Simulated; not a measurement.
**Short convergence ladders for a (001) slab of SrC2 (cut from a parent of space group no. 15; 6 atoms in the cell)**

```yaml
crystal:
  lattice:
    - [4.18793, 0.00000, 0.00000]
    - [-2.36830, 3.77196, 0.00000]
    - [0.00000, 0.00000, 20.59288]
  atoms:
    - { symbol: C, position: [0.15984, 0.43298, 0.52084] }
    - { symbol: C, position: [0.13641, 0.21514, 0.47916] }
    - { symbol: C, position: [0.79844, 0.75228, 0.66008] }
    - { symbol: C, position: [0.49781, 0.89585, 0.33992] }
    - { symbol: Sr, position: [0.47914, 0.06074, 0.59046] }
    - { symbol: Sr, position: [0.81711, 0.58739, 0.40954] }
```

Base method: LDA (PW92), default PAW files made with PBE (plane waves).

Base settings: basis.ecutwfc = 420 eV; kpoints.mp_grid.grid = 6 6 1; hamiltonian.xc = lda; hamiltonian.pseudopotentials = {kind: paw} (the program's default PAW files); scf.occupations.method = fermi_dirac; scf.occupations.width = 0.01 eV.

The count of work is k-points × plane waves × bands × iterations; it is no time. Core times come from one kind of shared machine, to one figure; runs under 30 s give none.

**The k-point mesh**

Only quantities that move along the ladder and can be compared are tabulated.

```csv
kpoints.mp_grid.grid,free energy less the last step's (meV/atom),largest difference of a force vector from the last step's (eV/Å),count of work / last,core time / last (rough)
2 2 1,-9.19,0.360,0.019,–
3 2 1,11.92,0.151,0.022,–
3 3 1,-9.34,0.118,0.017,–
4 4 1,4.54,0.063,0.043,–
5 5 1,0.37,0.028,0.049,–
6 6 1,0.84,0.010,0.081,–
7 6 1,0.53,0.006,0.089,–
8 8 1,-0.23,0.007,0.13,–
9 9 1,-0.12,0.005,0.15,–
11 10 1,-0.07,0.002,0.21,0.2
13 12 1,0.11,0.001,0.30,0.3
15 14 1,-0.03,0.001,0.40,0.4
17 16 1,-0.01,0.001,0.52,0.5
20 19 1,0.01,0.001,0.72,0.7
24 22 1,0.00,0.000,1.0,1
```

Coarsest kpoints.mp_grid.grid that holds the free energy within 5 meV/atom of the last step, with all finer ones: 4 4 1, at 0.043 of the last step's count of work; the step before is off by 9.3 meV/atom.

Coarsest kpoints.mp_grid.grid that holds the forces within 0.005 eV/Å of the last step, with all finer ones: 11 10 1, at 0.21 of the last step's count of work and about 0.2 of the last step's time; the step before is off by just over 0.005 eV/Å.

**The depth of the slab**

Surface energy = (E_slab − N e_bulk)/2A, with e_bulk from the bulk crystal on its finest mesh (693 k-points); errors per atom of slab and bulk, whose meshes differ, grow with N. The bulk cell stands at -4.6 GPa at this level, so the slab is strained in the plane.

The mesh stays at the base's, so the ladder's end is converged at best in this setting alone.

Only quantities that move along the ladder and can be compared are tabulated.

| atoms | unrelaxed surface energy (J/m²) | count of work / last | core time / last (rough) |
|---|---|---|---|
| 6 | 6.500 | 0.067 | – |
| 12 | 6.530 | 0.22 | 0.2 |
| 18 | 6.530 | 0.47 | 0.5 |
| 24 | 6.530 | 1.0 | 1 |

Smallest size that holds the unrelaxed surface energy within 0.02 J/m² of the last step, with all finer ones: 12, at 0.22 of the last step's count of work and about 0.2 of the last step's time; the step before is off by 0.029 J/m².

On the base run: the starting cell comes from a database of computed structures (which also holds hypothetical and non-ambient phases and stackings), without a prior relaxation at this level. The slab is cut from that crystal, and its faces are unrelaxed. The cut runs through C2 units and leaves single C atoms on both faces, so the surface energy includes broken C–C bonds and isn't that of a cut between whole C2 units. Its lattice was rescaled by up to half a per cent. Spin polarisation is off, though cut faces can carry moments; the slab shows no gap.

Keys are those of the program.
